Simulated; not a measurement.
A periodic model of amorphous Ti18O42 on silicon (001): Atoms 1 to 28 are the crystal's; the lateral cell is the crystal's, and c was relaxed.

```
Ti9O21Si14
1.0
    7.73575     0.00000     0.00000
    0.00000     7.73575     0.00000
    0.00000     0.00000    22.68519
Si Ti O
28 18 42
Direct
  0.26441   0.33827   0.00962
  0.19163   0.80328   0.95835
  0.68023   0.30554   0.02503
  0.79049   0.73165   0.00065
  0.23006   0.98801   0.07316
  0.23077   0.58656   0.07548
  0.71946   0.04240   0.07450
  0.74230   0.54586   0.08201
  0.97418   0.99409   0.13170
  0.99688   0.51223   0.13681
  0.47383   0.01661   0.13578
  0.47442   0.53081   0.13455
  0.98394   0.25245   0.19023
  0.97392   0.76097   0.19789
  0.47908   0.27487   0.19400
  0.47601   0.77201   0.19641
  0.22383   0.27060   0.25462
  0.22875   0.77869   0.25588
  0.73717   0.27102   0.25122
  0.72176   0.77397   0.25644
  0.23131   0.02505   0.31816
  0.21764   0.52693   0.31407
  0.72388   0.02917   0.31423
  0.73406   0.52090   0.31331
  0.97198   0.98610   0.37101
  0.97299   0.56988   0.37704
  0.48292   0.06460   0.37726
  0.47686   0.48763   0.36574
  0.19539   0.65685   0.69779
  0.06975   0.75845   0.83546
  0.74858   0.45416   0.90048
  0.80599   0.86009   0.76181
  0.02652   0.28702   0.49470
  0.93418   0.96657   0.62719
  0.65211   0.26222   0.78790
  0.99167   0.89599   0.49555
  0.62144   0.53632   0.71183
  0.53544   0.90208   0.64269
  0.24874   0.20535   0.71501
  0.78206   0.27199   0.58301
  0.31113   0.44852   0.88256
  0.02946   0.39900   0.79466
  0.46257   0.37963   0.48458
  0.43037   0.77560   0.49218
  0.88013   0.61584   0.60375
  0.06190   0.14425   0.86969
  0.70579   0.08058   0.62735
  0.65030   0.04611   0.76125
  0.81365   0.39049   0.74476
  0.43003   0.69573   0.68518
  0.49281   0.83084   0.56811
  0.23261   0.55452   0.81388
  0.05603   0.78097   0.75096
  0.96030   0.78127   0.40170
  0.47610   0.58814   0.43165
  0.47628   0.31080   0.00062
  0.13872   0.42910   0.70475
  0.47756   0.28248   0.39745
  0.97251   0.08781   0.43634
  0.29173   0.63000   0.93485
  0.70121   0.46555   0.63155
  0.49960   0.95247   0.43791
  0.17861   0.91560   0.89597
  0.54135   0.37926   0.86139
  0.69131   0.64582   0.94352
  0.19927   0.79393   0.49743
  0.65680   0.28655   0.51612
  0.70755   0.92135   0.01337
  0.91745   0.95332   0.83312
  0.08476   0.74010   0.63168
  0.76852   0.79192   0.67185
  0.79839   0.31355   0.96330
  0.47216   0.35448   0.73516
  0.66495   0.68383   0.77752
  0.29332   0.91981   0.00579
  0.93201   0.57701   0.85842
  0.97196   0.09352   0.55169
  0.97757   0.45453   0.43699
  0.18250   0.18142   0.79381
  0.37557   0.04930   0.66941
  0.03943   0.09231   0.68112
  0.97900   0.43132   0.56414
  0.99405   0.75765   0.98004
  0.26075   0.28515   0.50509
  0.17664   0.19050   0.05124
  0.85330   0.26880   0.84827
  0.84177   0.77579   0.54645
  0.19542   0.29145   0.93752
```

The numbers are results of PBE, scalar-relativistic without spin-orbit coupling (plane waves to 420 eV, PAW), not measurements.

The film was packed at random, melted and quenched on the CHGNet potential while the crystal's atoms were held, annealed with the faces free, and all was then relaxed with DFT. O atoms were pushed apart under 1.9 Å during the dynamics, to hinder bonds among them. The hot cell started wider than the set density and was brought back towards it in steps. It is the lowest in DFT energy of 4 quenches. It is a model cell: composition and starting density were chosen by hand. No dispersion term was used.

Bonds are counted up to Si-Si 2.60 Å, Si-Ti 2.78 Å, Si-O 1.94 Å, Ti-Ti 3.12 Å, Ti-O 2.58 Å, O-O 1.58 Å. Two cations that share two anions don't count as bonded, nor two that share one unless they lie closer than Si-Si 2.38 Å, Si-Ti 2.71 Å, Ti-Ti 3.04 Å.

### Question
Which bonds join crystal and film, and how many per nm² of interface (two interfaces a cell)?

### Answer
Si-O: 23 (19.2 per nm²).

### Question
Give the coordination and bond lengths of the film's atoms.

### Answer

```
Property                                                                                                        Value
---------------------------------  ----------------------------------------------------------------------------------
Mean coordination of Ti by anions  4.94 (4 with 4, 11 with 5, 3 with 6); 2 close contacts or bonds to cations besides
Mean coordination of O                                                2.67 (18 with 2, 21 with 3, 2 with 4, 1 with 5)
Mean Ti-O bond                                                                   1.972 Å (spread 0.138 Å, 89 counted)
Mean Ti-Ti close contact                                                          2.978 Å (spread 0.000 Å, 1 counted)
Bond angle at Ti                                                                            mean 105.1°, spread 26.1°
Bond angle at O                                                                             mean 119.0°, spread 26.3°
```

### Question
How many Si atoms have 0, 1, 2, 3 and 4 or more oxygen neighbours?

### Answer
0: 18, 1: 1, 2: 6, 3: 2, 4: 1.
